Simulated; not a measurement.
```
CELL_PARAMETERS angstrom
      7.28555     0.00000     0.00000
      0.00000     6.90156     0.00000
      0.00000     0.00000    28.40419
ATOMIC_POSITIONS crystal
  In 0.99331 0.99972 0.00358
  P  0.00272 0.37161 0.99858
  In 0.67336 0.49972 0.00358
  P  0.66394 0.87161 0.99858
  In 0.50551 0.98936 0.07401
  P  0.49617 0.36521 0.07458
  In 0.16116 0.48936 0.07401
  P  0.17049 0.86521 0.07458
  In 0.00163 0.99076 0.14855
  P  0.99856 0.36563 0.14872
  In 0.66503 0.49076 0.14855
  P  0.66811 0.86563 0.14872
  In 0.50124 0.99100 0.22267
  P  0.49871 0.36569 0.22267
  In 0.16543 0.49100 0.22267
  P  0.16796 0.86569 0.22267
  In 0.00163 0.99076 0.29679
  P  0.99856 0.36563 0.29662
  In 0.66503 0.49076 0.29679
  P  0.66811 0.86563 0.29662
  In 0.50551 0.98936 0.37133
  P  0.49617 0.36521 0.37076
  In 0.16116 0.48936 0.37133
  P  0.17049 0.86521 0.37076
  In 0.99331 0.99972 0.44176
  P  0.00272 0.37161 0.44676
  In 0.67336 0.49972 0.44176
  P  0.66394 0.87161 0.44676
  Mg 0.49490 0.00936 0.51740
  S  0.49571 0.37813 0.51703
  Mg 0.17177 0.50936 0.51740
  S  0.17096 0.87813 0.51703
  Mg 0.99525 0.01215 0.58540
  S  0.99412 0.38107 0.58593
  Mg 0.67142 0.51215 0.58540
  S  0.67255 0.88107 0.58593
  Mg 0.49820 0.01171 0.65429
  S  0.49315 0.38224 0.65379
  Mg 0.16847 0.51171 0.65429
  S  0.17352 0.88224 0.65379
  Mg 0.99891 0.01142 0.72267
  S  0.99257 0.38201 0.72267
  Mg 0.66775 0.51142 0.72267
  S  0.67410 0.88201 0.72267
  Mg 0.49820 0.01171 0.79105
  S  0.49315 0.38224 0.79155
  Mg 0.16847 0.51171 0.79105
  S  0.17352 0.88224 0.79155
  Mg 0.99525 0.01215 0.85994
  S  0.99412 0.38107 0.85941
  Mg 0.67142 0.51215 0.85994
  S  0.67255 0.88107 0.85941
  Mg 0.49490 0.00936 0.92794
  S  0.49571 0.37813 0.92831
  Mg 0.17177 0.50936 0.92794
  S  0.17096 0.87813 0.92831
```

Methods: PBE (plane waves to 420 eV, PAW); HSE06 (plane waves to 420 eV, PAW); HSE06 with spin-orbit coupling (plane waves to 420 eV, PAW). Geometries and values that name no level are of the first. Values not marked SOC have no spin–orbit coupling; PBE gaps are too small against experiment. Its k-point mesh 4×4×1, Fermi–Dirac width 0.01 eV. HSE06 ran on meshes of its own (3×3×1, 3×3×5); its edges and gaps are taken over the mesh and over extra points off it, mostly where PBE has its edges.

Problem. This cell holds two materials in layers. Name them, and give its gap and band alignment.

Solution. A (11-20) superlattice of 7 layers of InP and 7 of MgS (both in the wurtzite type), in-plane lattice that of InP; the cell holds In14P14Mg14S14 (InP and MgS held in this type, which need not be the stable form). Offsets are the edge of MgS less that of InP.
```
Property                                                                                            Value
------------------------------------------------------------------------  -------------------------------
strain of bulk MgS held on this lattice, in plane and along the normal    +3.75 and +6.30 %, then -3.93 %
PBE gap of the superlattice over the mesh and listed points off it                                0.91 eV
HSE06 gap of the superlattice over the mesh and listed points off it                              1.65 eV
HSE06+SOC gap of the superlattice over the mesh and listed points off it                          1.63 eV
valence offset, MgS less InP (PBE)                                                               -1.46 eV
valence offset, MgS less InP (HSE06 edges on the PBE line-up)                                    -1.77 eV
```
